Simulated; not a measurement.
```
CELL_PARAMETERS angstrom
      4.17260     0.00000     0.00000
      0.00000     4.17260     0.00000
      0.00000     0.00000    38.87499
ATOMIC_POSITIONS crystal
  Ga 0.00000 0.00000 0.99834
  Sb 0.50000 0.00000 0.04010
  Ga 0.50000 0.50000 0.08158
  Sb 0.00000 0.50000 0.12321
  Ga 0.00000 0.00000 0.16479
  Sb 0.50000 0.00000 0.20642
  Ga 0.50000 0.50000 0.24804
  Sb 0.00000 0.50000 0.28964
  Ga 0.00000 0.00000 0.33130
  Sb 0.50000 0.00000 0.37287
  Ga 0.50000 0.50000 0.41463
  Sb 0.00000 0.50000 0.45582
  In 0.00000 0.00000 0.50374
  As 0.50000 0.00000 0.54525
  In 0.50000 0.50000 0.58711
  As 0.00000 0.50000 0.62870
  In 0.00000 0.00000 0.67045
  As 0.50000 0.00000 0.71206
  In 0.50000 0.50000 0.75376
  As 0.00000 0.50000 0.79540
  In 0.00000 0.00000 0.83708
  As 0.50000 0.00000 0.87875
  In 0.50000 0.50000 0.92036
  As 0.00000 0.50000 0.96246
```

All values below come from PBE (plane waves to 420 eV, PAW). No spin–orbit coupling; with elements this heavy it can move edges by tenths of an eV. Its k-point mesh 8×8×1, Fermi–Dirac width 0.01 eV.

**Question.** This cell holds two materials in layers. Name them, and give its gap.

**Answer.** A (001) superlattice of 6 double layers of GaSb and 6 of InAs (both in the zinc blende type), in-plane lattice that of InP strained by -1 %; the cell holds Ga6Sb6In6As6; its two interfaces are unlike, and offsets are their mean.
- strain of bulk GaSb held on this lattice, in plane and along the normal = -5.05 %, then +4.17 %
- strain of bulk InAs held on this lattice, in plane and along the normal = -4.62 %, then +4.73 %
- PBE gap of the superlattice over the mesh and listed points off it = under 0.05 eV
